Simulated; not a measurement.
Start of a relaxation of hexagonal La2O3 (1 0 0) on germanium (0 0 1) (film strained to the substrate, started from cuts of the bulks and a machine-learned relaxation; slabs Ge36 and La16O22, which can lie off the formulas), prepared with a machine-learned potential:

```xyz
74
Lattice="12.2188 0.0000 0.0295 0.0000 4.0729 0.0014 -1.6195 -2.0253 31.7689" Properties=species:S:1:pos:R:3 pbc="T T T"
Ge     8.2489    -0.0545     2.7353
Ge     4.2805     0.0506     2.6228
Ge    -0.0153     0.0735     2.5327
Ge    10.1745    -0.2637     1.1964
Ge     6.2939    -0.3319     1.2676
Ge     2.1555    -0.4030     1.4711
Ge    10.2639     2.0460     5.5212
Ge     6.1269     2.0509     5.5539
Ge     2.0549     2.0496     5.4127
Ge     8.1895     1.9846     4.1554
Ge     4.1468     2.0829     4.0509
Ge     0.0235     2.0991     3.9703
Ge     8.1823     0.0133     8.3982
Ge     4.0431     0.0113     8.3410
Ge     0.0452     0.0117     8.3353
Ge    10.2183     0.0088     6.9503
Ge     6.1272     0.0145     6.9842
Ge     2.0421     0.0112     6.8462
Ge    10.2168     2.0384    11.2360
Ge     6.1192     2.0396    11.2677
Ge     2.0811     2.0478    11.2022
Ge     8.1583     2.0496     9.8333
Ge     4.1134     2.0473     9.7751
Ge     0.0358     2.0477     9.7714
Ge     8.2070    -0.0181    14.1084
Ge     4.1318    -0.0384    14.1556
Ge     0.0986    -0.0229    14.0119
Ge    10.2373     0.0006    12.6673
Ge     6.1499     0.0016    12.7031
Ge     2.1570     0.0111    12.6298
Ge    10.3351     1.7482    16.7949
Ge     6.2072     1.7333    16.9263
Ge     2.0699     1.7256    16.9279
Ge     8.2347     2.0155    15.5425
Ge     4.1461     1.9956    15.5813
Ge     0.1351     2.0116    15.4270
La     3.4585    -0.3297    19.1495
La     9.5021    -0.2936    19.1658
La     6.5419     1.6945    20.5559
La     0.4490     1.8100    20.4653
O      1.6544    -0.4460    21.8645
O      7.7931    -0.2644    21.9320
O      5.5204    -0.3245    19.9167
O     -0.6161    -0.2868    19.8049
O      3.0057     1.6769    20.1845
O      8.9871     1.7409    20.1513
La     3.1784     1.7311    22.7652
La     9.2916     1.6711    22.7867
La     6.2809    -0.3091    23.7960
La     0.1701    -0.3412    23.7377
O      1.7105     1.6890    24.9243
O      7.8572     1.6628    24.9936
O      5.5827     1.7240    22.6514
O     -0.5491     1.6840    22.5492
O      3.8780    -0.3287    23.8079
O     10.0083    -0.3490    23.8275
La     3.2752    -0.3202    26.1351
La     9.4004    -0.3422    26.1491
La     6.3683     1.7246    27.1578
La     0.2795     1.6678    27.1162
O      1.7641    -0.2289    27.9961
O      7.9050    -0.4627    28.0172
O      5.6669    -0.3374    26.1135
O     -0.4305    -0.3421    26.0698
O      3.9721     1.7203    27.2948
O     10.1182     1.6764    27.3386
La     3.0122     1.6352    29.4025
La     9.0841     1.7984    29.4010
La     6.0993    -0.3486    30.7963
La     0.0029    -0.3174    30.7577
O      6.5904     1.6606    29.7665
O      0.5341     1.7390    29.7668
O      4.0312    -0.3572    30.0222
O     10.1462    -0.3027    30.0973
```

All values below come from PBE (plane waves to 420 eV, PAW). Spin–orbit coupling is left out; the runs are not spin-polarised. Its k-point mesh 2×6×1, Fermi–Dirac width 0.05 eV.

Held fixed: cell quantities a, b, gamma; free forces relaxed under 0.04 eV/Å.

**Question.** What does it relax into, and how much energy is released?

**Answer.** The energy falls by 0.688 eV, and the end has space group P1.

```xyz
74
Lattice="12.2180 0.0000 0.1390 0.0000 4.0729 0.0000 -1.3356 -2.0362 32.1791" Properties=species:S:1:pos:R:3 pbc="T T T"
Ge     8.1038    -0.2085     2.7552
Ge     4.0620    -0.2044     2.7486
Ge    -0.0961    -0.2076     2.6602
Ge    10.1232    -0.2083     1.2572
Ge     6.0772    -0.1993     1.2711
Ge     2.0199    -0.2001     1.3467
Ge    10.0938     1.8280     5.7168
Ge     6.0507     1.8281     5.6643
Ge     1.9444     1.8293     5.5684
Ge     8.0941     1.8281     4.2238
Ge     4.0377     1.8312     4.1976
Ge    -0.1030     1.8285     4.1193
Ge     8.0361    -0.2078     8.5853
Ge     3.9520    -0.2080     8.4837
Ge    -0.1109    -0.2076     8.4662
Ge    10.0788    -0.2078     7.1446
Ge     6.0316    -0.2076     7.0932
Ge     1.9276    -0.2071     7.0096
Ge    10.0426     1.8294    11.4942
Ge     5.9414     1.8288    11.4114
Ge     1.8984     1.8291    11.3590
Ge     8.0204     1.8284    10.0183
Ge     3.9382     1.8286     9.9169
Ge    -0.1333     1.8289     9.9028
Ge     7.9314    -0.2056    14.3125
Ge     3.8795    -0.2075    14.2873
Ge    -0.1432    -0.2065    14.2331
Ge    10.0212    -0.2070    12.9344
Ge     5.9200    -0.2077    12.8414
Ge     1.8848    -0.2077    12.7865
Ge     9.9595     1.8366    17.1460
Ge     5.8831     1.8349    17.2506
Ge     1.8268     1.8294    17.2417
Ge     7.9017     1.8317    15.7644
Ge     3.8605     1.8289    15.7592
Ge    -0.1537     1.8302    15.6869
La     4.0549    -0.1923    19.4049
La    10.0542    -0.1964    19.7546
La     7.0255     1.8421    20.9752
La     1.0391     1.8400    20.8231
O      2.1539    -0.1922    22.1757
O      8.2706    -0.1946    22.3339
O      6.0494    -0.1939    20.3246
O     -0.0522    -0.1958    20.1492
O      3.5775     1.8424    20.4718
O      9.5140     1.8409    20.6848
La     3.6861     1.8435    23.1120
La     9.7673     1.8438    23.2405
La     6.7665    -0.1934    24.2112
La     0.6438    -0.1928    24.0670
O      2.1944     1.8438    25.2566
O      8.2942     1.8439    25.4246
O      6.0719     1.8430    23.0573
O     -0.0499     1.8436    22.8884
O      4.3576    -0.1932    24.1799
O     10.4661    -0.1926    24.2900
La     3.7319    -0.1930    26.4792
La     9.8589    -0.1925    26.6114
La     6.8168     1.8435    27.5733
La     0.7325     1.8441    27.4366
O      2.2349    -0.1946    28.3662
O      8.3469    -0.1915    28.4987
O      6.1343    -0.1930    26.5109
O      0.0380    -0.1926    26.3923
O      4.4250     1.8434    27.6348
O     10.5510     1.8439    27.7842
La     3.4702     1.8436    29.7126
La     9.4707     1.8415    29.8533
La     6.4591    -0.1922    31.2689
La     0.4501    -0.1957    30.9169
O      6.9408     1.8435    30.2103
O      0.9647     1.8416    29.9781
O      4.4547    -0.1927    30.3681
O     10.5529    -0.1946    30.5311
```
